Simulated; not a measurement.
Consider a (110) superlattice of 2 layers of CdTe and 16 of HgTe (both in the zinc blende type), in-plane lattice that of InSb; the cell holds Cd2Te18Hg16; the substrate's cell, relaxed on its own mesh, departs from cubic by 0.3 %.

Calculation: PBE (plane waves to 420 eV, PAW). No spin–orbit coupling; with elements this heavy it can move edges by tenths of an eV. Its k-point mesh 7×5×1, Fermi–Dirac width 0.01 eV.

Question: Predict its period and gap.

Answer: 
```
Property                                                                                                                   Result
-----------------------------------------------------------------------  --------------------------------------------------------
period                                                                                                                    42.41 Å
in-plane lattice vector                                                                                                   4.696 Å
strain of bulk CdTe held on this lattice, in plane and along the normal                           +0.37 and +0.11 %, then -0.18 %
PBE gap of the superlattice over the mesh and listed points off it       under 0.05 eV, since HgTe itself is a zero-gap semimetal
```
